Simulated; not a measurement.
```xyz
36
Lattice="3.8690 0.0000 0.0000 0.0000 3.8690 0.0000 0.0000 0.0000 52.9491" Properties=species:S:1:pos:R:3 pbc="T T T"
Be     0.0000     0.0000    -0.0260
Te     1.9345     0.0000     1.4387
Be     1.9345     1.9345     2.8836
Te     0.0000     1.9345     4.3345
Be     0.0000     0.0000     5.7855
Te     1.9345     0.0000     7.2351
Be     1.9345     1.9345     8.6864
Te     0.0000     1.9345    10.1361
Be     0.0000     0.0000    11.5876
Te     1.9345     0.0000    13.0373
Be     1.9345     1.9345    14.4888
Te     0.0000     1.9345    15.9386
Be     0.0000     0.0000    17.3902
Te     1.9345     0.0000    18.8400
Be     1.9345     1.9345    20.2917
Te     0.0000     1.9345    21.7416
Be     0.0000     0.0000    23.1933
Te     1.9345     0.0000    24.6431
Be     1.9345     1.9345    26.0945
Te     0.0000     1.9345    27.5448
Be     0.0000     0.0000    28.9996
Te     1.9345     0.0000    30.4302
Mg     1.9345     1.9345    32.3652
S      0.0000     1.9345    33.8666
Mg     0.0000     0.0000    35.3671
S      1.9345     0.0000    36.8615
Mg     1.9345     1.9345    38.3595
S      0.0000     1.9345    39.8539
Mg     0.0000     0.0000    41.3520
S      1.9345     0.0000    42.8464
Mg     1.9345     1.9345    44.3444
S      0.0000     1.9345    45.8390
Mg     0.0000     0.0000    47.3372
S      1.9345     0.0000    48.8320
Mg     1.9345     1.9345    50.3285
S      0.0000     1.9345    51.8341
```

Methods: PBE (plane waves to 420 eV, PAW); HSE06 (plane waves to 420 eV, PAW). Geometries and values that name no level are of the first. No spin–orbit coupling; with elements this heavy it can move edges by tenths of an eV. Its k-point mesh 6×6×1, Fermi–Dirac width 0.01 eV. HSE06 ran on meshes of its own (5×5×4); its edges and gaps are taken over the mesh and over extra points off it, mostly where PBE has its edges.

Task: This cell holds two materials in layers. Name them, and give its gap and band alignment.

Result: A (001) superlattice of 11 double layers of BeTe and 7 of MgS (both in the zinc blende type), in-plane lattice that of Si; the cell holds Be11Te11Mg7S7; its two interfaces are unlike, and offsets are their mean (MgS held in this type, which need not be the stable form). Offsets are the edge of MgS less that of BeTe.
The strain of bulk BeTe held on this lattice, in plane and along the normal comes out as -3.39 %, then +2.49 % and the strain of bulk MgS held on this lattice, in plane and along the normal is -3.98 %, then +5.03 %. The PBE gap of the superlattice over the mesh and listed points off it is 1.25 eV, the valence offset, MgS less BeTe (PBE) is -2.24 eV and the valence offset, MgS less BeTe (HSE06 edges on the PBE line-up) comes out as -2.52 eV.
